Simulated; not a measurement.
## TlCl: response to strain

Start from TlCl in the CsCl type structure (space group Pm-3m, No. 221; a = 3.7692 Å). Axes: x, y, z lie along the cube axes.

Strains are applied to the cell and any free atomic positions relax; under biaxial strain the out-of-plane vector relaxes too.

The values are results of PBEsol (PAW; 420 eV plane waves; without spin-orbit coupling), not measurements.

Notes on the quantities. energy relative to the base: free energy F; in-plane stress: mean in-plane stress (compression positive).

```tsv
change	energy relative to the base	in-plane stress	volume per atom
base	0 meV/atom	–	26.77 Å³
biaxial strain −2.08 %, plane normal [111], relaxed out of plane	+3.2 meV/atom	+0.9 GPa	26.35 Å³
biaxial strain −0.83 %, plane normal [111], relaxed out of plane	+0.5 meV/atom	+0.4 GPa	26.57 Å³
biaxial strain −0.42 %, plane normal [111], relaxed out of plane	+0.1 meV/atom	+0.2 GPa	26.67 Å³
biaxial strain +0.42 %, plane normal [111], relaxed out of plane	+0.1 meV/atom	-0.2 GPa	26.88 Å³
biaxial strain +0.83 %, plane normal [111], relaxed out of plane	+0.5 meV/atom	-0.4 GPa	27.00 Å³
biaxial strain +1.25 %, plane normal [111], relaxed out of plane	+1.1 meV/atom	-0.5 GPa	27.12 Å³
biaxial strain +1.67 %, plane normal [111], relaxed out of plane	+2.0 meV/atom	-0.7 GPa	27.25 Å³
biaxial strain +2.08 %, plane normal [111], relaxed out of plane	+3.1 meV/atom	-0.9 GPa	27.39 Å³
biaxial strain +2.50 %, plane normal [111], relaxed out of plane	…	…	…
```

**Question.** Fill in the withheld entries from the trend.

**Answer.** 
- biaxial strain +2.50 %, plane normal [111], relaxed out of plane, energy relative to the base: +4.4 meV/atom
- biaxial strain +2.50 %, plane normal [111], relaxed out of plane, in-plane stress: -1.0 GPa
- biaxial strain +2.50 %, plane normal [111], relaxed out of plane, volume per atom: 27.53 Å³

Whether these cells are dynamically stable was not tested.
